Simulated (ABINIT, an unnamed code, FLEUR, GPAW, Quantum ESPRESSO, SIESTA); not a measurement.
Code comparison for InF3 (R-3c, 8 atoms in the cell)

Self-consistent single point.

```
InF3
1.0
    2.60214     1.50235     4.90751
   -2.60214     1.50235     4.90751
    0.00000    -3.00469     4.90751
In F
2 6
Direct
  0.50000   0.50000   0.50000
  0.00000   0.00000   0.00000
  0.39571   0.75000   0.10429
  0.60429   0.25000   0.89571
  0.10429   0.39571   0.75000
  0.89571   0.60429   0.25000
  0.75000   0.10429   0.39571
  0.25000   0.89571   0.60429
```

Shared settings, as the unnamed code writes them: kpoints.mp_grid.grid = 5 5 5; scf.occupations.method = fermi_dirac; scf.occupations.width = 0.05 eV. Potentials and cutoffs stand in the table.

| code | model | pressure (GPa) | largest force (eV/Å) | gap on the mesh (eV) | cutoff |
|---|---|---|---|---|---|
| FLEUR | PBEsol, all-electron FLAPW (FLEUR), scalar-relativistic valence | – | – | 4.242 | Kmax 4.6 1/bohr |
| SIESTA | GGA PBEsol, numerical atomic orbitals DZP, PseudoDojo PBEsol standard norm-conserving potentials (rewritten from UPF to PSML) | 2.13 | 0.180 | 3.969 | grid 300 Ry |
| ABINIT | PBEsol, PAW (JTH v2.0 PBE PAW, files made for PBE) | -0.43 | 0.064 | 4.150 | 653 eV |
| Quantum ESPRESSO | PBEsol, SSSP 1.1.2 precision (PBE) pseudopotentials | -0.18 | 0.024 | 4.155 | 75 Ry |
| GPAW | PBEsol, GPAW PAW datasets PBEsol (made by gpaw-setup) | – | 0.056 | 4.179 | 950 eV |
| unnamed code | PBEsol, PAW files made with PBE | 0.26 | – | 4.180 | default |

A dash marks a value that a program does not give, or that is left out as unsure.

Gaps are read on the mesh.

The spread over the programs that give each value: pressure within 2.56 GPa; largest force within 0.156 eV/Å; gap on the mesh within 0.273 eV.

SIESTA uses small atom-centred bases, whose incompleteness enters pressures, forces and empty levels differently from a plane-wave cutoff. FLEUR treats all electrons, but the usual bases taken here (sphere radii, linearisation, local orbitals, empty states) were not tested for convergence, so the values are no reference for the others. The unnamed code's pressure includes its correction for the finite basis, while the other plane-wave codes print theirs at a fixed set of plane waves. The pressure of GPAW is left out: its cutoff lies under the one at which its stress was checked. In the pressure, SIESTA (by 2.31) lies more than 1 GPa from the median of the plane-wave programs. In the gap, SIESTA (by 0.198) lies more than 0.12 eV from the median of the plane-wave programs. In the force vectors, SIESTA (by about 0.2) lies more than 0.08 eV/Å from the median of the plane-wave programs.

The starting cell comes from a database of computed structures (which also holds hypothetical and non-ambient phases and stackings), without a prior relaxation at this level.

Left out of this page: CP2K (unsound by tests on forces, stress, charge or solver warnings).

Keys are those of the unnamed code.
